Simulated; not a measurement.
We consider Cs2SnI6 (model structure, started from the K2PtCl6 type, Fm-3m, No. 225, 9 atoms in the cell), described by r²SCAN+rVV10 (plane waves, PAW).

Settings: plane-wave cutoff 560 eV, 6×6×6 k mesh, Fermi–Dirac smearing 0.01 eV, scalar-relativistic PAW data made under PBE.

Cell (relaxed at this level):

```
Cs2SnI6
1.0
    0.00000     5.80769     5.80769
    5.80769     0.00000     5.80769
    5.80769     5.80769     0.00000
Cs Sn I
2 1 6
Direct
  0.25000   0.25000   0.25000
  0.75000   0.75000   0.75000
  0.00000   0.00000   0.00000
  0.75265   0.24735   0.24735
  0.24735   0.75265   0.75265
  0.24735   0.75265   0.24735
  0.75265   0.24735   0.75265
  0.24735   0.24735   0.75265
  0.75265   0.75265   0.24735
```

Problem. Give the computed band gap.

Solution. 
- band gap = 0.27 eV (on the SCF k mesh)

Spin–orbit coupling is not included; it can close the smallest gap of 0.27 eV.

Computed values are for the static lattice.

It cost around 6 core-minutes (rough) of CPU time.

A model structure was made by putting elements into a prototype or built by hand; here it ended with the formula and space group of a phase in our tables.
